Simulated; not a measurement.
The starting structures come from a database of crystals and need not be the phases stable at ambient conditions.

**Evanescent states of Rb2TeBr6 (Fm-3m, not sure to be the ambient phase, 9 atoms a cell, 35.5 Å³ an atom) along the normal of (001)**

Computed with r2SCAN (plane waves, PAW).

The gap is the functional's own, uncorrected, and κ follows it; spin-orbit coupling is left out.

Energies count from the valence-band top; κ is the least over a 4×4 mesh across the current.

```
E (eV)  κ (1/Å)  where
------  -------  -----
0.06      0.094      Γ
0.17      0.155      Γ
0.28      0.195      Γ
0.39      0.226      Γ
0.49          ?      Γ
0.60          ?      Γ
0.71          ?  off Γ
0.82          ?  off Γ
0.94          ?  off Γ
1.04          ?  off Γ
1.16          ?  off Γ
1.26          ?  off Γ
1.38          ?  off Γ
1.49          ?  off Γ
1.59          ?  off Γ
1.71      0.193  off Γ
1.81      0.171  off Γ
1.93      0.142  off Γ
2.04      0.100  off Γ
```

Question: What belongs in the gaps?

Answer: 
- 0.49, κ (1/Å): 0.251
- 0.60, κ (1/Å): 0.273
- 0.71, κ (1/Å): 0.282
- 0.82, κ (1/Å): 0.278
- 0.94, κ (1/Å): 0.273
- 1.04, κ (1/Å): 0.267
- 1.16, κ (1/Å): 0.259
- 1.26, κ (1/Å): 0.250
- 1.38, κ (1/Å): 0.240
- 1.49, κ (1/Å): 0.227
- 1.59, κ (1/Å): 0.212
